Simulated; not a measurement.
Take GaSe in the beta-GaS type structure (space group P6_3/mmc, No. 194; a = 3.754 Å, c = 16.118 Å; layered, stacked along the Cartesian z axis) as the base.

Level of theory: r2SCAN+rVV10, spin-orbit coupling left out.

Free-standing slabs (4 atom(s) a layer) normal to the stacking axis with 15 Å of vacuum; in-plane cell relaxed.

One change was made to it. Results:

The gap character amounts to indirect, Γ → M; the in-plane lattice parameter a is nearly the same (3.754 Å against 3.753 Å); the band gap increases by 0.266 eV, from 1.47 eV to 1.73 eV; the excess energy per area of both faces (slab less bulk energy over the cell's area: twice a surface energy) comes out as 0.25 J/m².

Problem. Name the change that was made.
A) 3 layers
B) 2 layers
C) 1 layer
D) 4 layers

Solution. D, 4 layers. For comparison, the band gap in the other runs: 3 layers gives 1.86 eV; 1 layer gives 2.59 eV; 2 layers gives 2.09 eV.

Slab and bulk use different k-meshes, which limits the precision of the excess energy. Stability against distortions was not tested. Labels are those of the standard path for the cell's own space group.
